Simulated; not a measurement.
A periodic model of amorphous Si₂₄O₄₉Ag₂:

```xyz
75
Lattice="10.6461 -0.1624 0.3078 -0.1624 10.2654 -0.4794 0.3078 -0.4794 10.3385" Properties=species:S:1:pos:R:3 pbc="T T T"
Si     2.5502     0.9666     1.6371
Si     8.4085     0.4519     2.3572
Si     6.1173     7.2374     2.0216
Si     0.6122     6.5686     5.4140
Si     0.7628     4.0095     8.0517
Si     4.0016     9.4272     4.6476
Si     4.7926     6.7928     5.9418
Si     2.8579     4.7529     5.7998
Si     9.0716     4.7371     4.7505
Si     0.0245     9.8601    -0.0831
Si     3.2063    -0.3292     7.7466
Si     8.1642     3.4459     2.0488
Si     7.5009     7.4951     4.8738
Si     5.4042     4.1365     1.7964
Si     1.1549     9.3176     4.9941
Si     7.3197     3.7574     9.6992
Si     9.1179     0.0273     5.4823
Si     7.2538     6.7918     9.5064
Si     1.7654     1.4992     9.4359
Si    10.2926     6.7638     8.7340
Si     4.3531     7.7284     8.8653
Si     8.7252     2.7213     7.0614
Si     5.1604     9.9674     2.0489
Si     2.5634     3.4940     3.0450
O      8.6111     1.1883     6.5209
O      1.7552     9.1796     6.5302
O      6.6447     3.4435     2.6138
O      0.5124     7.8940     4.4774
O     10.2572     3.1136     7.4777
O      3.6162     6.9166     9.9761
O      0.4183     7.9664     9.4236
O      7.1812     7.2935     0.7918
O      8.2428     8.8626     5.3586
O      9.2481     9.7277     1.0458
O      4.0949     0.4576     1.7830
O      6.9165     7.6660     3.3684
O      2.4947     1.9578     0.3338
O      6.0349     7.7765     9.0644
O      2.6428     3.6143     4.6798
O     10.7472    -0.0360     5.6484
O      2.1769     6.1975     5.4848
O      1.7206     4.6922     2.3810
O      3.6701     9.2530     8.6130
O     10.7634     5.1970     9.1198
O      8.2046     4.2138     0.5649
O      9.0669     4.2049     3.1886
O     10.6128     5.0006     5.1894
O      2.6139     1.1582     8.0957
O      8.7194     0.4070     3.9507
O      2.4692     9.6890     4.0851
O      5.6672     3.7751     0.1966
O      8.7503     1.9593     1.8204
O      8.7093     7.1300     8.8478
O      1.1251     3.0032     9.2963
O      5.4385     5.7541     2.0865
O      5.2072    -0.0743     4.1432
O      0.5738     0.3914     9.6928
O      4.9737     8.3663     1.7780
O      1.2996    10.0093     0.9448
O      8.5009     6.2375     4.7834
O     10.6339     6.8465     7.1589
O      6.4022     7.0428     5.9765
O      4.1362     7.1254     7.3608
O      7.7676     2.8572     8.4012
O      6.9997     5.2262     9.0942
O      2.0510     1.9363     2.8537
O      6.8234     0.1650     2.0525
O      4.4485     5.1871     5.7422
O      2.1315     4.2655     7.2051
O      8.3348     3.7211     5.8023
O      4.0736     3.4966     2.3872
O      4.3627    -0.1656     6.6025
O      4.2701     7.8111     4.7495
Ag     2.6216     6.1291     1.0691
Ag     0.0927     5.0370     0.8935
```

Computed with PBE, scalar-relativistic without spin-orbit coupling (plane waves to 420 eV, PAW).

A CHGNet melt-quench gave the starting glass, which DFT then relaxed. O atoms were pushed apart under 1.9 Å during the dynamics, to hinder bonds among them. The hot cell started wider than the set density and was brought back towards it in steps. It is the lowest in DFT energy of 2 quenches. It is a model cell: composition and starting density were chosen by hand, and all elements were melted together. No dispersion term was used. Its density started from a set value of 2.45 and ended at 2.47 g/cm³. The simulated quench (nominally 400 K/ps over its main leg) is rapid and tends to freeze in more defects than a deposited or slowly cooled glass has. Values belong to this one cell and scatter from quench to quench. Volume and shape were free in the relaxation.

Neighbours within Si-Si 2.60 Å, Si-O 1.90 Å, Si-Ag 2.82 Å, O-O 1.58 Å, O-Ag 2.53 Å, Ag-Ag 3.19 Å count as bonded. Two cations that share two anions don't count as bonded, nor two that share one unless they lie closer than Si-Si 2.38 Å, Si-Ag 2.74 Å, Ag-Ag 3.10 Å.

Task: Give the coordination numbers, mean bond lengths and angles.

Result: 
```
Item                                                                                                Result
---------------------------------  -----------------------------------------------------------------------
Mean coordination of Si by anions                                                         4.00 (24 with 4)
Mean coordination of O                                                          2.02 (48 with 2, 1 with 3)
Mean coordination of Ag by anions  1.50 (1 with 1, 1 with 2); 2 close contacts or bonds to cations besides
Mean Si-O bond                                                        1.637 Å (spread 0.020 Å, 96 counted)
Mean O-Ag bond                                                         2.136 Å (spread 0.082 Å, 3 counted)
Mean Ag-Ag close contact                                               2.760 Å (spread 0.000 Å, 1 counted)
Bond angle at Si                                                                  mean 109.4°, spread 4.3°
Bond angle at O                                                                  mean 137.6°, spread 15.6°
```

Task: Which atoms depart from the most common coordination of their element?

Result: O42 has 3 (Si24 1.61 Å, Ag74 2.14 Å, Ag75 2.23 Å). The two Ag atoms differ, so silver has no most common coordination: Ag74 has 3 neighbours and Ag75 has 2 (O42 2.23 Å, Ag74 2.76 Å; O44 at 2.57 Å just beyond; O54 at 2.59 Å just beyond).
